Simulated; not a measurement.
```
CELL_PARAMETERS angstrom
      3.57298     0.00000     0.00000
     -1.78649     3.09429     0.00000
      0.00000     0.00000    17.45332
ATOMIC_POSITIONS crystal
  In 0.00000 0.00000 0.99998
  N  0.00000 0.00000 0.12514
  In 0.66667 0.33333 0.16629
  N  0.66667 0.33333 0.29175
  In 0.33333 0.66667 0.33319
  N  0.33333 0.66667 0.45866
  In 0.00000 0.00000 0.49998
  N  0.00000 0.00000 0.62514
  In 0.33333 0.66667 0.66629
  N  0.33333 0.66667 0.79175
  In 0.66667 0.33333 0.83319
  N  0.66667 0.33333 0.95866
```

Level of theory: PBE (plane waves to 420 eV, PAW). Scalar-relativistic, without spin–orbit coupling; PBE gaps are too small against experiment. Its k-point mesh 12×12×2, Fermi–Dirac width 0.01 eV.

Which polytype is this, and how does it compare with the cubic form?

InN 6H (hcchcc), stacking ACBABC, hexagonality 33 %, space group P6_3mc (a stacking that need not occur in nature); -3.2 meV/atom against 3C, layer spacing over a = 0.8141 (ideal 0.8165), PBE gap 0.00 eV.
